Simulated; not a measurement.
The reference is TiNi in the CsCl type structure (space group Pm-3m, No. 221; a = 2.971 Å; non-magnetic; a cell from a computed database, its experimental status unchecked). Axes: x, y, z lie along the cube axes.

All numbers come from PBEsol, no spin-orbit coupling.

For the base:

```
Quantity                          Value
-----------------------------  --------
Shortest interatomic distance  257.3 pm
Band gap                           zero
```

It is then changed as follows: a free-standing slab of 2 layers (4 atoms, 2 a layer) is cut normal to [110], with 15 Å of vacuum and the in-plane cell held at bulk.

Question: Estimate the effect on the excess energy per area of both faces.

Answer: The excess energy per area of both faces (slab less bulk energy over the cell's area: twice a surface energy) amounts to 3.69 J/m² (uncertain by up to 0.05 J/m²).

Question: How does this affect the shortest interatomic distance?

Answer: The shortest interatomic distance decreases by 19.6 pm (257.3 pm → 237.7 pm).

Question: How does this affect the band gap?

Answer: The band gap stays zero.

The excess energy carries the mismatch between the slab's and the bulk's meshes. Stability against distortions was not tested. Seeded moments were not kept for the base. The final runs are not spin-polarised.
